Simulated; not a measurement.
Unnamed-code run on BaSrO₂ (P4/mmm, 4 atoms in the cell): self-consistent single point.

Method of the run: PBE0, default PAW files made with PBE (plane waves; the unnamed code).

```xyz
4
Lattice="3.8476 0.0000 0.0000 0.0000 3.8476 0.0000 0.0000 0.0000 5.4359" Properties=species:S:1:pos:R:3 pbc="T T T"
Ba     1.9238     1.9238     2.7180
Sr     0.0000     0.0000     0.0000
O      1.9238     1.9238     0.0000
O      0.0000     0.0000     2.7180
```

Reference input (self-consistent single point, DFT, PBE0, plane waves, default PAW files made with PBE): basis.ecutwfc = 30.9 Ry; kpoints.mp_grid.grid = 5 5 3; hamiltonian.xc = pbe0; hamiltonian.pseudopotentials = {kind: paw} (the program's default PAW files); scf.occupations.method = fixed. This run's input differs from it in these lines:

Unnamed-code input:
```diff
@@ -12,3 +12,3 @@
 basis:
-  ecutwfc: 30.9 Ry
+  ecutwfc: 18.4 Ry
 kpoints:
```

Log, with long lists cut:

```
   [... inner SCF lines left out ...]
SCF 1 stopped early in 5 iterations: F = -10630.285313 eV  dr2 = 4.05e-4
Functional: x = 0.75 pbe(κ = 0.804, μ = 0.2195149727645171) + 0.25 exact, c = pbe(β = 0.06672455060314922)
Exchange kernel: α = 0.2500, full range, Wigner–Seitz truncation, v(0) = 11327.7598 eV·Å³, q-mesh 5×5×3, nearest image of the exchange supercell L = 16.31 Å, …
SCF 2 stopped early in 6 iterations: F = -10636.340310 eV  dr2 = 1.40e-5
hybrid outer 1: dexx = +1.759e-2 eV, tail = 6.29e-5 eV
Exchange kernel: α = 0.2500, full range, Wigner–Seitz truncation, v(0) = 11327.7598 eV·Å³, q-mesh 5×5×3, nearest image of the exchange supercell L = 16.31 Å, …
SCF 3 converged in 5 iterations: F = -10636.340485 eV  dr2 = 3.85e-9
hybrid outer 2: dexx = +1.948e-6 eV, tail = 3.00e-8 eV, Δε = 6.01e-3 eV (about 1.56e-4 eV left of the loop's levels)
hybrid SCF converged: 2 outer / 11 inner (+5 warm-up), last move |dexx| = 1.95e-6 eV, tail = 3.00e-8 eV
Stability not checked (fock_operator)
Free energy (F): -10636.340485 eV
Frozen-core exchange: fock
Internal energy: -10636.340485 eV  (E = F + TS)
E sigma→0 (E₀):  -10636.340485 eV
Fermi energy:    6.617702 eV
--- Forces (eV/Å), atoms counted from 1 ---
  atom   1  Ba     0.00000000     0.00000000     0.00000000
   [... zero for the other atoms too ...]
--- Stress (GPa, compression-positive) ---
       -3.106707       0.000000       0.000000
        0.000000      -3.106707       0.000000
        0.000000       0.000000      -2.977346
  P = ⅓ Tr σ = -3.0636 GPa (-30.636 kbar)
  The stress holds the Pulay correction. Without it, at fixed plane waves, as pw.x and ABINIT print it: P = -35.0162 GPa
```

The run converged, with 16 iterations in all over 3 SCF loops. Against the reference run the free energy rises by 869 meV/atom, the pressure goes from -3.25 to -3.06 GPa and the gap on the mesh moves little (4.492 to 4.495 eV).

The starting cell comes from a database of computed structures (which also holds hypothetical and non-ambient phases and stackings), without a prior relaxation at this level. Its lattice was rescaled by a random factor within 2.5 % of one. The unnamed code's pressure includes its estimate of the finite-basis (Pulay) stress. Without the estimate this run gives -35.02 GPa. The cutoff lies below the one recommended for these files.
